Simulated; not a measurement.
The reference is Ca₃BiN in the anti-perovskite structure (space group Pm-3m, No. 221; a = 4.8441 Å).

Levels (PAW): PBEsol (420 eV, without spin-orbit coupling); PBEsol+SOC (420 eV, spin-orbit coupling included).

The geometry is relaxed with PBEsol.

```
Quantity          Result
---------------  -------
PBEsol band gap  0.31 eV
PBEsol pressure  0.0 GPa
```

### Question
What does PBEsol+SOC give at this geometry for the band gap and pressure?

### Answer
The band gap goes from 0.31 eV to zero; the pressure stays essentially unchanged (0.0 GPa against -0.1 GPa).

Single points use the geometry relaxed with PBEsol. Differences between runs with and without spin-orbit coupling are approximate. Spin-orbit coupling, missing from the scalar runs, can matter with Bi. Stability against distortions was not tested. Gaps under 0.05 eV, about the width of the smearing, are given as zero. The zero or small gap of Ca3BiN can change with the level of theory.
